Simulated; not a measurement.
A 49-atom cell of F interstitial in hcp Os, charge 0, off equilibrium (a step of a relaxation). The numbers are results of PBE, PAW (plane waves to 420 eV), not measurements. 4×4×4 shifted k-points, no spin polarisation. The relaxation began from host sites. No random moves were made, so the site's symmetry is held. Other starts of this defect can end lower.

```
49
Lattice="8.263 0.000 0.000 0.000 9.541 0.000 0.000 0.000 8.693" Properties=species:S:1:pos:R:3 pbc="T T T"
Os     0.000     1.589     1.087
Os     0.000     3.182     3.260
Os     1.377     0.796     3.260
Os     1.377     3.974     1.087
Os     0.000     1.589     5.433
Os     0.000     3.182     7.606
Os     1.377     0.796     7.606
Os     1.377     3.974     5.433
Os     0.000     6.359     1.087
Os     0.000     7.952     3.260
Os     1.377     5.567     3.260
Os     1.377     8.745     1.087
Os     0.000     6.359     5.433
Os     0.000     7.952     7.606
Os     1.377     5.567     7.606
Os     1.377     8.745     5.433
Os     2.754     1.589     1.087
Os     2.754     3.182     3.260
Os     4.131     0.796     3.260
Os     4.131     3.974     1.087
Os     2.754     1.589     5.433
Os     2.754     3.182     7.606
Os     4.131     0.796     7.606
Os     4.131     3.974     5.433
Os     2.754     6.359     1.087
Os     2.754     7.952     3.260
Os     4.131     5.567     3.260
Os     4.131     8.745     1.087
Os     2.754     6.359     5.433
Os     2.754     7.952     7.606
Os     4.131     5.567     7.606
Os     4.131     8.745     5.433
Os     5.508     1.589     1.087
Os     5.508     3.182     3.260
Os     6.886     0.796     3.260
Os     6.886     3.974     1.087
Os     5.508     1.589     5.433
Os     5.508     3.182     7.606
Os     6.886     0.796     7.606
Os     6.886     3.974     5.433
Os     5.508     6.359     1.087
Os     5.508     7.952     3.260
Os     6.886     5.567     3.260
Os     6.886     8.745     1.087
Os     5.508     6.359     5.433
Os     5.508     7.952     7.606
Os     6.886     5.567     7.606
Os     6.886     8.745     5.433
F      2.754     0.000     0.000
```

### Question
Which atoms (counted from 1) feel the largest forces, and how much energy is released by the end of this relaxation?

### Answer

| atom | Fx | Fy | Fz | size (eV/Å) |
|---|---|---|---|---|
| Os7 | -5.92 | 3.37 | -4.72 | 8.29 |
| Os12 | -5.92 | -3.37 | 4.72 | 8.29 |
| Os28 | 5.92 | -3.37 | 4.72 | 8.29 |
| Os23 | 5.92 | 3.37 | -4.72 | 8.29 |
| Os17 | 0.00 | 6.79 | 4.67 | 8.24 |
| Os30 | 0.00 | -6.79 | -4.67 | 8.24 |
Relaxation lowers the energy by 5.31 eV.
